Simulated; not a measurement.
A 55-atom cell of N interstitial in bcc W, charge 0, off equilibrium (a step of a relaxation). Calculation: PBE, PAW (plane waves to 420 eV). 4×4×4 shifted k-points, no spin polarisation. The relaxation began from host sites. No random moves were made, so the site's symmetry is held. Other starts of this defect can end lower.

```
55
Lattice="9.553 0.000 0.000 0.000 9.553 0.000 0.000 0.000 9.553" Properties=species:S:1:pos:R:3 pbc="T T T"
W      0.000    -0.061    -0.134
W      1.726     1.654     1.592
W      0.000    -0.061     3.318
W      1.608     1.595     4.781
W      0.000    -0.007     6.369
W      1.608     1.595     7.956
W      0.000     3.241    -0.035
W      1.596     4.768     1.592
W      0.000     3.241     3.219
W      1.583     4.769     4.775
W      0.000     3.179     6.369
W      1.583     4.769     7.962
W      0.000     6.377    -0.004
W      1.627     7.904     1.592
W      0.000     6.377     3.188
W      1.620     7.923     4.815
W      0.000     6.359     6.369
W      1.620     7.923     7.922
W      3.189    -0.002    -0.015
W      4.776     1.600     1.592
W      3.189    -0.002     3.200
W      4.776     1.591     4.788
W      3.195     0.001     6.369
W      4.776     1.591     7.950
W      3.223     3.222    -0.028
W      4.776     4.786     1.592
W      3.223     3.222     3.212
W      4.776     4.787     4.776
W      3.187     3.202     6.369
W      4.776     4.787     7.961
W      3.183     6.376     0.009
W      4.776     7.966     1.592
W      3.183     6.376     3.175
W      4.776     7.943     4.779
W      3.184     6.359     6.369
W      4.776     7.943     7.958
W      6.364    -0.002    -0.015
W      7.827     1.654     1.592
W      6.364    -0.002     3.200
W      7.945     1.595     4.781
W      6.357     0.001     6.369
W      7.945     1.595     7.956
W      6.330     3.222    -0.028
W      7.957     4.768     1.592
W      6.330     3.222     3.212
W      7.970     4.769     4.775
W      6.366     3.202     6.369
W      7.970     4.769     7.962
W      6.370     6.376     0.009
W      7.926     7.904     1.592
W      6.370     6.376     3.175
W      7.933     7.923     4.815
W      6.369     6.359     6.369
W      7.933     7.923     7.922
N      0.000     0.796     1.592
```

Which atoms (counted from 1) feel the largest forces, and how much energy is released by the end of this relaxation?


```csv
atom,Fx,Fy,Fz,size (eV/Å)
W1,0.00,-0.07,-0.85,0.85
W2,0.85,0.07,0.00,0.85
W3,0.00,-0.07,0.85,0.85
W38,-0.85,0.07,0.00,0.85
```
Relaxation lowers the energy by 0.12 eV.
